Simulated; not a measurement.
Take MoS2 in the 2H-MoS2 type structure (space group P6_3/mmc, No. 194; a = 3.109 Å, c = 11.709 Å; layered, stacked along the Cartesian z axis) as the base.

It is then changed as follows: every S is replaced by Te, then cell and atoms are relaxed.

Levels (PAW, earlier PAW set): PBEsol-D3(BJ) (420 eV, spin-orbit coupling left out); r2SCAN (500 eV, without spin-orbit coupling).

The geometry is relaxed with PBEsol-D3(BJ).

| Property | Result |
|---|---|
| PBEsol-D3(BJ) smallest direct gap | 0.79 eV |
| PBEsol-D3(BJ) band gap | 0.33 eV |
| PBEsol-D3(BJ) width of the top valence band | 1.19 eV |

How does going to r2SCAN change the smallest direct gap, band gap and width of the top valence band?

The smallest direct gap increases by 0.14 eV (0.79 eV → 0.93 eV); the band gap rises by 0.21 eV to 0.54 eV; the width of the top valence band shrinks by 0.03 eV, from 1.19 eV to 1.16 eV.

Single points use the geometry relaxed with PBEsol-D3(BJ). With Te present, leaving out spin-orbit coupling can change the band edges. Stability against distortions was not tested.
